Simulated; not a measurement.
FeNi3, magnetic orders

The reference is FeNi₃ in the Cu3Au type structure (space group Pm-3m, No. 221; a = 3.489 Å; ferromagnetic).

Each order is relaxed in cell and atoms; arrows give the starting signs on the magnetic atoms.

Level of theory: PBEsol, scalar-relativistic without spin-orbit coupling.

Notes on the quantities. energy relative to the base: σ→0; to 0.01 eV only: unlike meshes or grids.

```csv
case,volume per atom,energy relative to the base
base,10.62 Å³,0.00 eV/atom
"↑↓↑↓↓↑↑↑ start, q = (0, 0, 1/2), 8 atoms",10.62 Å³,0.00 eV/atom
non-magnetic,…,…
"↑↑↓↓↑↓↓↓ start, q = (0, 0, 1/2), 8 atoms",10.62 Å³,0.00 eV/atom
"↑↑↑↑↑↓↓↓ start, q = (0, 1/2, 1/2), 8 atoms",10.62 Å³,0.00 eV/atom
"↑↓↑↓↑↓↑↑ start, q = (0, 0, 1/2), 8 atoms",10.62 Å³,0.00 eV/atom
```

Some entries are withheld; estimate them.


- non-magnetic, volume per atom: 10.23 Å³
- non-magnetic, energy relative to the base: +0.23 eV/atom

The magnetic state is the one reached from the starting moments; the real material's order can differ, and small cells can't hold many antiferromagnetic ones. Stability against distortions was not tested. The antiparallel order was lost, and the run ended in the base's ferromagnetic state, for ↑↓↑↓↓↑↑↑ start, q = (0, 0, 1/2), 8 atoms, ↑↑↓↓↑↓↓↓ start, q = (0, 0, 1/2), 8 atoms, ↑↑↑↑↑↓↓↓ start, q = (0, 1/2, 1/2), 8 atoms and ↑↓↑↓↑↓↑↑ start, q = (0, 0, 1/2), 8 atoms; these rows repeat the ferromagnetic state and give no energy for an antiparallel order. Spin-polarised in the final run: ↑↓↑↓↓↑↑↑ start, q = (0, 0, 1/2), 8 atoms, base, ↑↑↓↓↑↓↓↓ start, q = (0, 0, 1/2), 8 atoms, ↑↑↑↑↑↓↓↓ start, q = (0, 1/2, 1/2), 8 atoms and ↑↓↑↓↑↓↑↑ start, q = (0, 0, 1/2), 8 atoms; the other runs are not.
